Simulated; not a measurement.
ZnTe under load (space group Imm2), r2SCAN with spin-orbit coupling, rigid bands run with an electronic-structure code. Condition of this run: uniaxial stress along [110] of 2 GPa (compression positive) (the target of the relaxation). Band gap 1.48 eV, N_c = 1.01e18 cm⁻³ and N_v = 5.02e18 cm⁻³ at 300 K, conductivity masses along x (a = (-0.04, 3.02, 3.10) Å; b = (3.02, -0.04, 3.10) Å; c = (2.97, 2.97, 0.00) Å) of 0.120 mₑ (electrons) and 0.275 mₑ (holes). Take k_BT = 0.02585 eV.

**Question.** What thermal injection velocity √(2k_BT/πm) limits a ballistic channel along the direction named?

**Answer.** 1.55e7 cm/s for electrons and 1.03e7 cm/s for holes, a ratio of √(m_h/m_e) = 1.51, for dilute carriers.

**Question.** Find the intrinsic carrier density and the intrinsic Fermi level.

**Answer.** n_i = √(N_c N_v) exp(−E_g/2k_BT) = 2.25e18 × exp(−1.48/(2 × 0.02585)) = 8.3e5 cm⁻³. The level lies (k_BT/2) ln(N_v/N_c) = 21 meV from mid-gap (positive towards the conduction band). Each 0.1 eV added to the gap lowers n_i by a factor of 6.9.

**Question.** A film of it is 8 nm thick, with its normal along the direction named. Estimate the confinement energies in an infinite well.

**Answer.** ħ²π²/(2m t²) = 0.376 eV·nm²/(m/mₑ × t²) gives 49.0 meV for electrons and 21.4 meV for holes, so the gap would widen to about 1.55 eV. Finite barriers and nonparabolic bands lower this, and with several valleys or bands the heaviest mass along the normal sets the lowest level, not this average.

Rigid bands with the computed gap, which r2SCAN puts well below the real one of ZnTe, so the real intrinsic density is lower by orders of magnitude; masses take one relaxation time for all states.
